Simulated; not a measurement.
## Band gap of In₂SeS (model structure, started from the Cd2SeS type, P3m1, No. 156, 4 atoms in the cell) at several levels of theory

No measured value is used here.

```csv
level (code),value (eV),cell (Å³/atom)
LDA,___,30.28
PBE+SOC,0.44 (indirect),32.09
PBEsol+SOC,0.37 (indirect),32.09
r²SCAN+SOC,0.74 (indirect),32.09
HSE06,1.01,32.09
```

Complete the blanks.


- LDA, value (eV): 0.26

Computed values are for a static lattice. Levels without +SOC have no spin–orbit coupling; where heavier elements are present it shifts gaps, mostly down, and can invert bands.  PBE+SOC, PBEsol+SOC, r²SCAN+SOC, HSE06: the gap is read on the k mesh or supercell of the run alone and can be too large. Values are at the PBEsol cell; LDA at the level's own equilibrium cell. Cutoffs and k meshes differ between the levels. The program's density-functional and Hartree–Fock values are scalar-relativistic unless marked +SOC, with PAW data made under PBE.

A model structure was made by putting elements into a prototype or built by hand; it is no filed structure, need not be a known phase, and can be a saddle point held by its symmetry.
